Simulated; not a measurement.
**W_Si in 6H silicon carbide**

Method: PBE, PAW (plane waves to 420 eV). Cell: 144 sites, 3×2×1 repeats of a cell of 24 atoms; final energies on a 2×2×1 shifted mesh. Site at the start: the Si(h) site. Charged cells carry a point-charge image correction with potential alignment at far atoms. Dielectric constants: PBE linear response of the host. Host gap at this level: 2.01 eV. Finite-size and sampling errors can reach tenths of an eV here. The semilocal functional narrows the gap, so deep levels can fall outside it. Spin–orbit coupling is left out, which matters for these heavy elements. Each state is the lowest found from its start.

Formation energies E_f are given with the Fermi level at the valence-band maximum. Chemical conditions: C-rich (Δμ(Si) = -0.41 eV, Δμ(W) = -0.29 eV, bounded by hexagonal WC; only phases computed here count, gases as isolated molecules at 0 K); Si-rich (Δμ(Si) = 0.00 eV, Δμ(W) = -1.02 eV, bounded by tetragonal WSi2; only phases computed here count, gases as isolated molecules at 0 K). Reference phases: Si: silicon, W: bcc W.

Charges with a result: +2, +1, 0, −1. Others weren't obtained, and one of them could lie lower, also by skipping a charge.

```csv
charge,moment (μB),largest move off a lattice site (Å),image correction with alignment (eV),"E_f, C-rich (eV)","E_f, Si-rich (eV)",above the lowest spin state (eV)
+2,not spin-polarised,0.08,0.87,2.40,3.53,0.00
+1,1.0,0.11,0.29,3.12,4.25,0.00
0,2.0,0.15,0.00,4.36,5.49,0.00
0,not spin-polarised,0.15,0.00,4.72,5.85,0.36
−1†,3.0,0.15,-0.02,–,–,0.00
−1†,3.0,0.15,-0.02,–,–,0.00
```

† Not settled in this cell, so no level is given: charge −1: carriers not clearly localised, level within 0.1 eV of a band edge or past it.

Starting moments that weren't kept: charge −1 began with 1 μB and ended with 3.0.

Transition levels above the valence-band maximum: ε(+2/+1) = 0.72 eV; ε(+1/0) = 1.24 eV. With a charge missing or unsettled, these needn't be thermodynamic levels.

Flagged in the runs: a host whose relaxation on this sampling wasn't shown to rest.
